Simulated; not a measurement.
## ZrC: stress against strain

ZrC (rock salt, Fm-3m, 13.051 Å³/atom and stress up to 0.01 GPa in the relaxed cell) under an equal strain ε in the (001) plane with the normal axis free, as in a coherent film. PBE in a plane-wave DFT program (PAW, default set), 420 eV, 21×21×21 Γ-centred mesh, Fermi-Dirac smearing 0.10 eV; ions are relaxed, or left where forces stay under 0.02 eV/Å, within the symmetry of each cell. Stress is positive for a compressed cell.

Here s stands for strain and y for stress xx.

```
strain (%)  stress xx (GPa)
----------  ---------------
-3.00                     ?
-1.50                  8.46
-1.00                  5.48
-0.50                  2.66
0.00                   0.00
0.50                  -2.51
1.00                  -4.87
1.50                  -7.09
```

Taking a straight line for y over the 7 complete rows: Means: s 0, y 0.304. About the means, the sum of products is -36.260 and the sum of squares of s is 7.0000; the slope is their ratio. Least squares gives y = 0.304 - 5.1800·s. Residuals (row less fit): 0.386, -0.004, -0.234, -0.304, -0.224, 0.006, 0.376; standard error 0.312 (degrees of freedom: 5). The slope gives the biaxial elastic modulus of this plane = about 520 GPa.

### Question
Estimate the missing y (s = -3.00); what did the run itself give?

### Answer
y = 0.304 - 5.1800 × (-3.0) = 15.844 GPa. The calculation gives 18.52 GPa, 2.676 GPa above the prediction (10.4 % of the range of y in the table). The row lies outside the fitted rows, so this is an extrapolation. From the scatter of the fitted rows alone, a prediction at this place has a standard error of 0.487 GPa, so the miss is 5.5 times that.

A polynomial of degree 2 through the 12 other runs of the series gives 18.34 there, so most of the miss is curvature that the fit leaves out. In a metal these values are sensitive to mesh and smearing; energies are taken to zero smearing, stresses follow the free energy. The runs aren't spin-polarised. Rows are the converged runs of the series near zero and its far end; series whose fitted rows scatter by over a few per cent of the range, as at a crossing or softening among them, aren't shown in this form, nor equations of state whose B0' disagrees with the runs' pressures. Most that stay on the fit to the last digits aren't either.
